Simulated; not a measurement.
Base system: AlAs in the wurtzite structure (space group P6_3mc, No. 186; a model cell, its experimental status unchecked).

```cif
data_Al2As2
_chemical_formula_sum 'Al2 As2'
_space_group_name_H-M_alt 'P 1'
_space_group_IT_number 1
_cell_length_a 4.00332
_cell_length_b 4.00332
_cell_length_c 6.58051
_cell_angle_alpha 90.000
_cell_angle_beta 90.000
_cell_angle_gamma 120.000
loop_
_space_group_symop_operation_xyz
  'x, y, z'
loop_
_atom_site_label
_atom_site_type_symbol
_atom_site_fract_x
_atom_site_fract_y
_atom_site_fract_z
_atom_site_occupancy
Al1 Al 0.66667 0.33333 0.99985 1
Al2 Al 0.33333 0.66667 0.49985 1
As1 As 0.66667 0.33333 0.62535 1
As2 As 0.33333 0.66667 0.12535 1
```

Levels (PAW, earlier PAW set): PBEsol (420 eV, no spin-orbit coupling); HSE06 (420 eV, scalar-relativistic without spin-orbit coupling).

Its gap is 1.64 eV with PBEsol and 2.41 eV with HSE06.

Now apply this change: cell and atoms relaxed at a pressure of 30 GPa.

With PBEsol the gap becomes 1.29 eV.

Question: If the HSE06 correction stayed the same, what would the HSE06 gap be, and what does the HSE06 run give?

Answer: A rigid correction of +0.77 eV gives 2.06 eV. The HSE06 run gives 2.02 eV, so the rigid estimate is close. The difference of -0.04 eV is too small to show a real change of the correction: the HSE06 gaps are read on a coarse 6×6×4 k-mesh, which can miss the conduction band minimum that PBEsol finds between L and M in the unloaded cell.

Single points use the geometry relaxed with PBEsol. HSE06 gaps are upper bounds (no full band path). Load acts through the strain it causes; cell and atoms are relaxed under it. Stability against distortions was not tested. Competing high-pressure phases were not computed. This is not the structure that AlAs has at room temperature and ambient pressure.
